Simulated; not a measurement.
Base system: V in the bcc (W type) structure (space group Im-3m, No. 229; a = 2.9590 Å).

The other end (x = 1) is Sc in the bcc (W type) structure (space group Im-3m, No. 229; the high-temperature phase of Sc, which is hcp at ambient conditions): 23.87 Å³/atom, gap zero.

Method: PBEsol, no SOC, earlier PAW set.

Base values:

* **Shortest interatomic distance**: 2.563 Å
* **Magnetic state**: non-magnetic
* **Band gap**: zero

Modification: Sc replaces 66.7 % of the V, ordered in a cell of 3 atoms (starting symmetry I4/mmm) and fully relaxed.

Tabulated Pauling electronegativity and covalent radius: V 1.63, 1.53 Å; Sc 1.36, 1.70 Å.

Starting cell:

```xyz
3
Lattice="0.0000 -3.4330 0.0000 0.0000 0.0000 -3.4330 5.1495 1.7165 1.7165" Properties=species:S:1:pos:R:3 pbc="T T T"
Sc     0.0000     0.0000     0.0000
V      3.4330     0.0000     0.0000
Sc     1.7165    -1.7165    -1.7165
```

### Question
What does the calculation give for the mixing energy, shortest interatomic distance, magnetic state and band gap after the change?

### Answer
The mixing energy comes out as +0.15 eV/atom (to 0.01 eV only: unlike meshes or grids) (against bcc Sc, not the ambient hcp phase); the shortest interatomic distance rises by 0.278 Å (2.563 Å → 2.841 Å); the magnetic state changes from non-magnetic to ferromagnetic; the band gap is still zero.

The magnetic state is the one reached from the starting moments; the real material's order can differ, and small cells can't hold many antiferromagnetic ones. Each cell is one ordered arrangement of few atoms, which overstates ordering effects compared with a random alloy. No phonon test of stability was made. Seeded moments were not kept for the base. Spin-polarised in the final run: Sc2V; the other runs are not. Sc has a high density of states at the Fermi level and may be magnetic at this level.
